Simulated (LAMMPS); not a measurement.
Symmetric tilt boundaries about [1-10] in ZnS (zinc blende) at 0 K, each the lowest of many starting structures.

Computed with classical force field (static), pair style sw, file CdTeZnSeHgS0.sw, run in LAMMPS.

```json
[
 {"rotation (°)": "20.1", "energy": "1.000 J/m²", "Σ": "33", "excess volume": "0.50 Å", "plane": "(118)"},
 {"rotation (°)": "38.9", "energy": "1.22 J/m²", "Σ": "9", "excess volume": "0.57 Å", "plane": "(114)"},
 {"rotation (°)": "70.5", "energy": "1.25 J/m²", "Σ": "3", "excess volume": "0.59 Å", "plane": "(112)"},
 {"rotation (°)": "130", "energy": "0.811 J/m²", "Σ": "11", "excess volume": "0.36 Å", "plane": "(332)"},
 {"rotation (°)": "148", "energy": "0.975 J/m²", "Σ": "27", "excess volume": "0.45 Å", "plane": "(552)"},
 {"rotation (°)": "153", "energy": "0.965 J/m²", "Σ": "19", "excess volume": "0.43 Å", "plane": "(331)"}
]
```

Caution (rows 20.1; 130): the lowest energy was reached by under three starts, so a lower structure may have been missed.

Caution: in zinc blende a boundary also has a polarity, which the axes of the two grains fix.
